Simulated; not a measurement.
An input (r2SCAN/PAW, without spin-orbit coupling, earlier PAW set):

Input:
```yaml
crystal:
  lattice:
    - [-1.5173759061, 1.5173759061, 2.9956685306]
    - [1.5173759061, -1.5173759061, 2.9956685306]
    - [1.5173759061, 1.5173759061, -2.9956685306]
  atoms:
    - { symbol: W, position: [0, 0, 0] }
    - { symbol: C, position: [0.380491535, 0.380491535, 0] }
    - { symbol: C, position: [0.619508465, 0.619508465, 0] }
basis: { ecutwfc: 500, ecutrho_ratio: 4, xc_grid: 4, fft_grid_basis: typed }
kpoints: { mp_grid: { grid: [21, 21, 21] } }
hamiltonian:
  xc: r2scan
  dispersion: none
  pseudopotentials: { paw: { folder: ./paw }, kind: paw }
scf: { occupations: { method: fermi_dirac, width: 0.05 }, convergence: { dr2_threshold: 0.0000000003 } }
output: { forces: true, stress: true }
checkpoint: { write: state.ck, write_every: 1000 }
```

Problem. Which symmetry and how many k-points will the program report, and about how many plane waves at Γ?

Solution. Space group I4/mmm (ITA 139) with 16 operations, k-points 726 of 9261, and 711 plane waves at Γ.

Whether these cells are dynamically stable was not tested. All final runs are without spin polarisation. The cell was made from WSi2 by this change: Si → C; the result is a hypothetical phase, not in the database extracts checked. WC2 changed shape or symmetry markedly on relaxing and may have left the parent's structure type.
